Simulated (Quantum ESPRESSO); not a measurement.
How a calculation on TaC (Fm-3m, 2 atoms in the cell) responds to its settings

```
CELL_PARAMETERS angstrom
     -2.22700     0.00000     2.22700
      0.00000     2.22700     2.22700
     -2.22700     2.22700     0.00000
ATOMIC_POSITIONS crystal
  Ta 0.00000 0.00000 0.00000
  C  0.50000 0.50000 0.50000
```

Base run A: PBE, PseudoDojo standard norm-conserving (PBE) pseudopotentials (Quantum ESPRESSO), self-consistent single point.

Its settings: ecutwfc = 85 Ry; occupations = smearing; smearing = gaussian; degauss = 0.0073499 Ry; potentials = {Ta: Ta.upf, C: C.upf}; K_POINTS = automatic 9 9 9 0 0 0; conv_thr = 1e-11 Ry; mixing_beta = 0.3.

The starting cell comes from a database of published, mostly measured structures (it also holds non-ambient and calculated ones), without a prior relaxation at this level. Spin polarisation is off. In the base run, with a pressure of about 5 GPa the cell is away from its equilibrium volume at this level.

ΔF is the free energy per atom less that of run A. 

```json
[
 {"run": "A", "degauss": "0.0073499 Ry", "ΔF (meV/atom)": "0.00", "pressure (GPa)": "4.87", "TS (meV/atom)": "3.5"},
 {"run": "B", "degauss": "0.000146997 Ry", "ΔF (meV/atom)": "1.95", "pressure (GPa)": "4.89", "TS (meV/atom)": "0.0"},
 {"run": "C", "degauss": "0.000734986 Ry", "ΔF (meV/atom)": "1.84", "pressure (GPa)": "4.89", "TS (meV/atom)": "0.1"},
 {"run": "D", "degauss": "0.0018375 Ry", "ΔF (meV/atom)": "1.65", "pressure (GPa)": "4.89", "TS (meV/atom)": "0.3"},
 {"run": "E", "degauss": "0.0036749 Ry", "ΔF (meV/atom)": "1.31", "pressure (GPa)": "4.89", "TS (meV/atom)": "0.8"},
 {"run": "F", "degauss": "0.011025 Ry", "ΔF (meV/atom)": "-2.1", "pressure (GPa)": "4.86", "TS (meV/atom)": "7.0"},
 {"run": "G", "degauss": "0.0147 Ry", "ΔF (meV/atom)": "-4.6", "pressure (GPa)": "4.86", "TS (meV/atom)": "10.7"},
 {"run": "H", "degauss": "0.02205 Ry", "ΔF (meV/atom)": "-10.4", "pressure (GPa)": "4.88", "TS (meV/atom)": "18.7"},
 {"run": "I", "degauss": "0.036749 Ry", "ΔF (meV/atom)": "-24.4", "pressure (GPa)": "4.98", "TS (meV/atom)": "39.6"},
 {"run": "J", "degauss": "0.058799 Ry", "ΔF (meV/atom)": "-54.5", "pressure (GPa)": "5.46", "TS (meV/atom)": "99.4"}
]
```

Run J against A: The free energy drops by 54.5 meV/atom and the pressure goes from 4.87 to 5.46 GPa.

Run F against A: The free energy drops by 2.1 meV/atom and the pressure hardly changes (4.87 to 4.86 GPa).

Run H against A: The free energy goes down by 10.4 meV/atom and the pressure hardly changes (4.87 to 4.88 GPa).
